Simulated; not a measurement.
Several settings converged on V3Si (Pm-3n, 8 atoms in the cell)

```
CELL_PARAMETERS angstrom
      4.73416     0.00000     0.00000
      0.00000     4.73416     0.00000
      0.00000     0.00000     4.73416
ATOMIC_POSITIONS crystal
  V  0.25000 0.00000 0.50000
  V  0.50000 0.25000 0.00000
  V  0.50000 0.75000 0.00000
  V  0.75000 0.00000 0.50000
  V  0.00000 0.50000 0.75000
  V  0.00000 0.50000 0.25000
  Si 0.50000 0.50000 0.50000
  Si 0.00000 0.00000 0.00000
```

Base method: PBE (plane waves, PAW).

Base settings: basis.ecutwfc = 420 eV; kpoints.mp_grid.grid = 7 7 7; hamiltonian.xc = pbe; hamiltonian.pseudopotentials = {kind: paw} (the program's default PAW files); scf.occupations.method = gaussian; scf.occupations.width = 0.1 eV.

Core times come from one kind of shared machine, to one figure; runs under 30 s give none.

**Zone-centre phonons against the cutoff**

In this ladder: phonons.method = dfpt.

The mesh stays at the base's, so the ladder's end is converged at best in this setting alone.

Frequencies are those of the unrelaxed cell, without the LO-TO term of polar crystals.

Only quantities that move along the ladder and can be compared are tabulated.

```csv
basis.ecutwfc,highest zone-centre frequency (cm⁻¹),lowest optical frequency (cm⁻¹),core time / last (rough)
210 eV,342.4,204.9,0.1
295 eV,322.2,43.5,0.1
420 eV,323.0,61.9,0.3
630 eV,323.0,62.5,1
```

Coarsest basis.ecutwfc that holds the lowest optical frequency within 10 cm⁻¹ of the last step, with all finer ones: 420 eV, at about 0.3 of the last step's time; the step before is off by 19 cm⁻¹.

Coarsest basis.ecutwfc that holds the highest zone-centre frequency within 1 cm⁻¹ of the last step, with all finer ones: 295 eV, at about 0.1 of the last step's time; the step before is off by 19 cm⁻¹.

**Zone-centre phonons against the mesh**

In this ladder: phonons.method = dfpt.

Frequencies are those of the unrelaxed cell, without the LO-TO term of polar crystals.

Only quantities that move along the ladder and can be compared are tabulated.

| kpoints.mp_grid.grid | highest zone-centre frequency (cm⁻¹) | lowest optical frequency (cm⁻¹) | core time / last (rough) |
|---|---|---|---|
| 2 2 2 | 316.2 | 192.2 | 0.04 |
| 4 4 4 | 324.4 | 56.4 | 0.06 |
| 6 6 6 | 324.7 | 108.2 | 0.1 |
| 10 10 10 | 324.4 | 80.5 | 1 |

Coarsest kpoints.mp_grid.grid that holds the highest zone-centre frequency within 1 cm⁻¹ of the last step, with all finer ones: 4 4 4, at about 0.06 of the last step's time; the step before is off by 8.2 cm⁻¹.

Coarsest kpoints.mp_grid.grid that holds the lowest optical frequency within 10 cm⁻¹: not settled: the last two steps still differ by 28 cm⁻¹, over half the tolerance, so the ladder does not show it.

**The force threshold of a relaxation**

On V3Si (Pmm2, 8 atoms in the cell): one atom moved by 0.15 angstrom.

In this ladder: relax = atoms.

The mesh stays at the base's, so the ladder's end is converged at best in this setting alone.

Only quantities that move along the ladder and can be compared are tabulated.

```tsv
relax.f_tol	largest force left (eV/Å)	relaxation steps	core time / last (rough)
0.2 eV/Å	0.0118	3	0.4
0.05 eV/Å	0.0118	4	0.7
0.02 eV/Å	0.0118	4	0.9
0.001 eV/Å	0.0001	6	1
```

The threshold is an upper bound on the largest force left, not a setting that this force converges with: the three looser thresholds all end at 0.0118 eV/Å, already below each of them, and only 0.001 eV/Å makes the relaxation go on to smaller forces.

On the base run: the starting cell has typed, rounded lattice constants, without a prior relaxation at this level. Its lattice was rescaled by up to half a per cent. Spin polarisation is off. In the base run, with a pressure of about -4 GPa the cell is away from its equilibrium volume at this level.

Keys are those of the program.
